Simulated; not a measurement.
Consider the following.

Host crystal: rock-salt ZrN, a metal or without a clear band gap (PBE).

End structure of a 2x2 cell of the 1x1 (100) surface of rock-salt ZrN (cut with top plane N + Zr), relaxed from a rattled start:

```
CELL_PARAMETERS angstrom
      6.49788     0.00000     0.00000
      0.00000     6.49788     0.00000
      0.00000     0.00000    26.00000
ATOMIC_POSITIONS crystal
  N  0.00000 0.00000 0.36606
  N  0.00000 0.50000 0.36606
  N  0.50000 0.00000 0.36606
  N  0.50000 0.50000 0.36606
  Zr 0.25000 0.25000 0.37177
  Zr 0.25000 0.75000 0.37177
  Zr 0.75000 0.25000 0.37177
  Zr 0.75000 0.75000 0.37177
  N  0.25000 0.25000 0.45426
  N  0.25000 0.75000 0.45426
  N  0.75000 0.25000 0.45426
  N  0.75000 0.75000 0.45426
  Zr 0.00000 0.00000 0.45700
  Zr 0.00000 0.50000 0.45700
  Zr 0.50000 0.00000 0.45700
  Zr 0.50000 0.50000 0.45700
  N  0.99995 0.99986 0.54574
  N  0.99994 0.49988 0.54574
  N  0.49996 0.99986 0.54575
  N  0.49998 0.49988 0.54575
  Zr 0.24995 0.24988 0.54296
  Zr 0.24993 0.74986 0.54296
  Zr 0.74996 0.24989 0.54295
  Zr 0.74996 0.74986 0.54296
  N  0.24992 0.24978 0.63393
  N  0.24992 0.74979 0.63393
  N  0.74991 0.24978 0.63392
  N  0.74991 0.74978 0.63393
  Zr 0.99995 0.99981 0.62820
  Zr 0.99990 0.49980 0.62821
  Zr 0.49993 0.99978 0.62820
  Zr 0.49991 0.49980 0.62821
```

Slab: 32 atoms, 7.0 Å thick at the start (thin: gaps and levels are the slab's own); k 5x5x1, smearing 0.1 eV, dipole-corrected; 16 atoms held, the rest relaxed; no spin, no spin-orbit, no U.

Q: Predict the work function of the top face from PBE.

A: 2.20 eV
